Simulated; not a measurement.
## GeO2 with two functionals, strain tensor (xx, yy, zz, yz, xz, xy) = (+0.87, −0.03, +0.87, −0.97, −0.07, +1.81) %

The reference is GeO₂ in the rutile structure (space group P4_2/mnm, No. 136; a = 4.488 Å, c = 2.905 Å). Axes: x, y, z lie along a, b, c of the conventional cell.

(Cell as relaxed with PBE.)

Levels (PAW): PBE (420 eV, no spin-orbit coupling); r2SCAN (500 eV, without spin-orbit coupling).

Each level relaxes its own structure.

```csv
base,PBE,r2SCAN
volume per atom,9.75 Å³,9.31 Å³
lattice parameter a,4.488 Å,4.411 Å
band gap,1.23 eV,2.51 eV
```

It is then changed as follows: the symmetric strain tensor [0.0087 0.0181 -0.0006; 0.0181 -0.0003 -0.0097; -0.0006 -0.0097 0.0087], atoms relaxed at fixed cell.

| quantity | PBE | r2SCAN |
|---|---|---|
| valence-band top at Γ (three highest levels, from the VBM) | 0.00, -0.66, -0.85 eV | 0.00, -0.68, -0.87 eV |
| shift of the gap caused by the change | -0.23 eV | -0.26 eV |
| band gap | 1.00 eV | 2.26 eV |
| stress (xx, yy, zz, yz, xz, xy; compression positive) | (-2.88, -1.78, -5.13, 2.40, 0.08, -7.62) GPa | (-3.62, -2.28, -6.03, 2.92, 0.09, -8.95) GPa |
| energy relative to the base (free energy F) | +12 meV/atom | +14 meV/atom |

PBE's shift of the gap caused by the change lies 0.03 eV above r2SCAN's; PBE's band gap lies 1.254 eV below r2SCAN's; PBE's energy relative to the base lies 1.6 meV/atom below r2SCAN's. Neither level is exact; r2SCAN is the comparison here, not a measurement.

Whether these cells are dynamically stable was not tested.
